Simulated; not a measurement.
Consider the following.

```yaml
crystal:
  lattice:
    - [0.00000, 3.08888, 3.08888]
    - [3.11977, 0.00000, 3.08888]
    - [3.11977, 3.08888, 0.00000]
  atoms:
    - { symbol: Se, position: [0.00000, 0.00000, 0.00000] }
    - { symbol: Pb, position: [0.50000, 0.50000, 0.50000] }
```

No spin polarisation.

Method: plane-wave PAW DFT at the r2SCAN level (unnamed code 500 eV), no SOC. Γ-centred 9×9×9 mesh, Fermi–Dirac width 0.05 eV.

Q: What electron mass does the calculation give?

A: 0.20 mₑ along k, 0.14 mₑ across (at N, which is L in the unstrained rock salt cell).

Q: Predict the space group.

A: I4/mmm (No. 139).

Q: Predict the stress (xx, yy, zz, yz, xz, xy; compression positive).

A: (-1.20, -0.13, -0.13, 0.00, 0.00, 0.00) GPa.

Spin-orbit coupling, missing from the scalar runs, can matter with Pb. The levels and masses belong to the bands next to the band gap. The cells carry an imposed strain or load. Masses are band curvatures over ±0.01 Å⁻¹ around the edge. Along k means along the line from Γ to the band edge. No phonon test of stability was made. The cell was made from PbSe in the rock salt structure (space group Fm-3m, No. 225) by this change: uniaxial strain ε_xx = +1.00 %.
